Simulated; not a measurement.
Base system: CdSiP2 in the chalcopyrite structure (space group I-42d, No. 122; a = 5.644 Å, c = 10.500 Å). Axes: x, y, z lie along a, b, c of the conventional cell.

The values are results of PBEsol, no spin-orbit coupling, not measurements.

Now apply this change: the cell is compressed by 1.40 % along x with no lateral relaxation, atoms relaxed at fixed cell.

### Question
Predict the stress tensor and what it implies for the stiffness.

### Answer
Stress of the strained cell less that of the base (GPa, compression positive):
```
   1.76    0.00    0.00
   0.00    0.90    0.00
   0.00    0.00    0.98
```

Then −Δσ_ii/ε with ε = -0.0140 gives secant stiffness values (nonlinear terms included at this strain): C11 ≈ 126 GPa, C12 ≈ 65 GPa and C13 ≈ 70 GPa.

Stability against distortions was not tested.
